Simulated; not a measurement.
# ZnS, response to strain

Take ZnS in the wurtzite structure (space group P6_3mc, No. 186) as the base.

```
CELL_PARAMETERS angstrom
      3.84511     0.00000     0.00000
     -1.92255     3.32996     0.00000
      0.00000     0.00000     6.30566
ATOMIC_POSITIONS crystal
  Zn 0.66667 0.33333 0.99985
  Zn 0.33333 0.66667 0.49985
  S  0.66667 0.33333 0.62535
  S  0.33333 0.66667 0.12535
```

Cartesian axes are those of the cell as printed.

Strains are applied to the cell and any free atomic positions relax; under biaxial strain the out-of-plane vector relaxes too; under stress the whole cell relaxes.

Computed with PBE, spin-orbit coupling left out.

Candidates:
(a) biaxial strain +1.14 %, plane normal [001], relaxed out of plane
(b) uniaxial strain ε_yy = −4.07 %
(c) tensor shear ε_yz = +3.50 %
(d) uniaxial stress, 3 GPa compression along z

Before the change:

The band gap is 2.08 eV.

Problem. Order them by band gap, lowest first.

Solution. (c) tensor shear ε_yz = +3.50 % (1.95 eV), (a) biaxial strain +1.14 %, plane normal [001], relaxed out of plane (2.04 eV), (b) uniaxial strain ε_yy = −4.07 % (2.10 eV), (d) uniaxial stress, 3 GPa compression along z (2.14 eV)

Stability under load was not tested beyond the relaxation.
